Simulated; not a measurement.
```xyz
36
Lattice="4.6965 0.0000 0.0000 0.0000 4.6965 0.0000 0.0000 0.0000 59.7110" Properties=species:S:1:pos:R:3 pbc="T T T"
Cd     0.0000     0.0000     0.0024
Te     2.3482     0.0000     1.6484
Cd     2.3482     2.3482     3.2955
Te     0.0000     2.3482     4.9403
Cd     0.0000     0.0000     6.5856
Te     2.3482     0.0000     8.2310
Cd     2.3482     2.3482     9.8758
Te     0.0000     2.3482    11.5229
Cd     0.0000     0.0000    13.1689
Te     2.3482     0.0000    14.8123
Hg     2.3482     2.3482    16.4804
Te     0.0000     2.3482    18.1442
Hg     0.0000     0.0000    19.8034
Te     2.3482     0.0000    21.4707
Hg     2.3482     2.3482    23.1309
Te     0.0000     2.3482    24.7982
Hg     0.0000     0.0000    26.4586
Te     2.3482     0.0000    28.1252
Hg     2.3482     2.3482    29.7862
Te     0.0000     2.3482    31.4517
Hg     0.0000     0.0000    33.1137
Te     2.3482     0.0000    34.7780
Hg     2.3482     2.3482    36.4412
Te     0.0000     2.3482    38.1043
Hg     0.0000     0.0000    39.7686
Te     2.3482     0.0000    41.4306
Hg     2.3482     2.3482    43.0961
Te     0.0000     2.3482    44.7571
Hg     0.0000     0.0000    46.4237
Te     2.3482     0.0000    48.0841
Hg     2.3482     2.3482    49.7514
Te     0.0000     2.3482    51.4116
Hg     0.0000     0.0000    53.0789
Te     2.3482     0.0000    54.7381
Hg     2.3482     2.3482    56.4019
Te     0.0000     2.3482    58.0700
```

These are PBE (plane waves to 420 eV, PAW) values and carry that method's errors. No spin–orbit coupling; with elements this heavy it can move edges by tenths of an eV. Its k-point mesh 7×7×1, Fermi–Dirac width 0.01 eV.

Q: This cell holds two materials in layers. Name them, and give its gap.

A: A (001) superlattice of 5 double layers of CdTe and 13 of HgTe (both in the zinc blende type), in-plane lattice that of InSb; the cell holds Cd5Te18Hg13.
The strain of bulk CdTe held on this lattice, in plane and along the normal is +0.37 %, then -0.44 % and the PBE gap of the superlattice over the mesh and listed points off it is under 0.05 eV, a closing that PBE's small gaps can cause.
